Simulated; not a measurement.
A structure of (SrTe)5/(KBr)3 rock salt (001) superlattice on SrTe off equilibrium:

```
CELL_PARAMETERS angstrom
      4.75176     0.00000     0.00000
      0.00000     4.75176     0.00000
      0.00000     0.00000    26.82900
ATOMIC_POSITIONS crystal
  Sr 0.00000 0.00000 0.00000
  Te 0.50000 0.50000 0.00000
  Sr 0.50000 0.50000 0.12524
  Te 0.00000 0.00000 0.12524
  Sr 0.00000 0.00000 0.25048
  Te 0.50000 0.50000 0.25048
  Sr 0.50000 0.50000 0.37571
  Te 0.00000 0.00000 0.37571
  Sr 0.00000 0.00000 0.50095
  Te 0.50000 0.50000 0.50095
  K  0.50000 0.50000 0.62587
  Br 0.00000 0.00000 0.62587
  K  0.00000 0.00000 0.75048
  Br 0.50000 0.50000 0.75048
  K  0.50000 0.50000 0.87508
  Br 0.00000 0.00000 0.87508
```

All values below come from PBE (plane waves to 420 eV, PAW). No spin–orbit coupling. Its k-point mesh 5×5×1, Fermi–Dirac width 0.01 eV.

Q: What forces act on the atoms (eV/Å, in the order given), and what is the pressure?

A: 
```
atom     Fx     Fy      Fz
----  -----  -----  ------
Sr1   0.000  0.000  -0.020
Te2   0.000  0.000   0.120
Sr3   0.000  0.000  -0.013
Te4   0.000  0.000  -0.031
Sr5   0.000  0.000   0.000
Te6   0.000  0.000   0.000
Sr7   0.000  0.000   0.013
Te8   0.000  0.000   0.031
Sr9   0.000  0.000   0.020
Te10  0.000  0.000  -0.120
K11   0.000  0.000   0.166
Br12  0.000  0.000  -0.142
K13   0.000  0.000   0.000
Br14  0.000  0.000   0.000
K15   0.000  0.000  -0.166
Br16  0.000  0.000   0.142
```

Pressure: -0.04 GPa.
